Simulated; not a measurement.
Terminations of the (100) surface of silicon, measured from the surface '2 pairs of surface atoms bonded, H on every dangling bond'. Atoms come from or go to: C: graphite, Cl: ½ Cl2(g), Ge: germanium, H: ½ H2(g), P: black phosphorus, Si: silicon. ΔE is the energy of forming the row's surface from that one (negative: more stable at these reservoirs); the vacuum level's shift is aligned on the shared bottom. No zero-point or thermal terms. These are constructed structures in small cells; real faces may alloy, dewet or reconstruct in larger ones, and not all known structures of the face are among them. Slabs of ten atomic layers, thin enough that confinement widens their gaps over the bulk's; Fermi-Dirac smearing of 0.025 eV. Bottom of the slabs: built like the top, H on every dangling bond, free. Relaxed from the named starts with such symmetry as they have, on meshes of like density; energies extrapolated to zero smearing; spin only where a row says so; no spin-orbit coupling, no U. Brackets mark spin-polarised runs, whose order is one that fits the cell. Where a second, spin-polarised start was run, the lower counts. A dash marks a value that is undefined for that row (no clear gap, or no work function of a gapped slab) or was not read reliably on its mesh.

Level of theory: PBE (plane waves to 420 eV, PAW).

```
surface                                                                                                                                                               atoms added per 1x1  ΔE per 1x1 (eV)  slab gap (eV)  shift of the vacuum level (eV)  work function (eV)
--------------------------------------------------------------------------------------------------------------------------------------------------------  -------------------------------  ---------------  -------------  ------------------------------  ------------------
2 pairs of surface atoms bonded, Ge on all atoms bonded under the surface atoms, Cl on every dangling bond                                                      +1 Cl, +1 Ge, -1 H, -1 Si            -1.50           0.86                            0.99                   –
2 pairs of surface atoms bonded, Ge on one of 4 atoms of the third shell, Cl on every dangling bond                                                       +1 Cl, +0.25 Ge, -1 H, -0.25 Si            -1.52           0.94                            1.08                   –
2 pairs of surface atoms bonded, C on one of 4 atoms under the surface, H on every dangling bond (like top atoms buckled by 0.4 Å)                                      +0.25 C, -0.25 Si             0.34           0.78                            0.03                   –
2 pairs of surface atoms bonded, Ge on one of 4 atoms of the third shell, no caps                                                                                +0.25 Ge, -1 H, -0.25 Si             1.01           0.30                            0.39                   –
2 pairs of surface atoms bonded, Ge on the surface atoms and those under them, H on every dangling bond                                                                      +2 Ge, -2 Si              [?]           0.73                           -0.05                   –
2 pairs of surface atoms bonded, Cl on a paired Si at depth 0.0 Å, H on the other 3 dangling bonds                                                                      +0.25 Cl, -0.25 H            -0.40           1.03                            0.41                   –
2 pairs of surface atoms bonded, Cl on 3 of 4 dangling bonds, none on a paired Si at depth 0.0 Å [spin, 1.0 μB a cell]                                                     +0.75 Cl, -1 H            -0.88           0.40                            0.94                   –
2 pairs of surface atoms bonded, CH3 on every dangling bond                                                                                                                    +1 C, +2 H            -0.85           0.99                           -0.91                   –
2 pairs of surface atoms bonded, Ge on one of 4 atoms under the surface, H on every dangling bond                                                                      +0.25 Ge, -0.25 Si             0.01           1.03                            0.00                   –
2 pairs of surface atoms bonded, P on one of 4 atoms under the surface, H on every dangling bond [spin start, no net moment]                                            +0.25 P, -0.25 Si             0.05              –                           -0.29                3.52
2 pairs of surface atoms bonded, C on one of 4 atoms under the surface, Cl on every dangling bond (like top atoms buckled by 0.5 Å)                        +0.25 C, +1 Cl, -1 H, -0.25 Si            -1.21           0.71                            1.06                   –
2 pairs of surface atoms bonded, Ge on one of 4 surface atoms, H on every dangling bond                                                                                +0.25 Ge, -0.25 Si             0.03            [?]                           -0.01                   –
```

Problem. What belongs in the gaps?

Solution. 
- 2 pairs of surface atoms bonded, Ge on the surface atoms and those under them, H on every dangling bond, ΔE per 1x1 (eV): 0.19
- 2 pairs of surface atoms bonded, Ge on one of 4 surface atoms, H on every dangling bond, slab gap (eV): 1.02
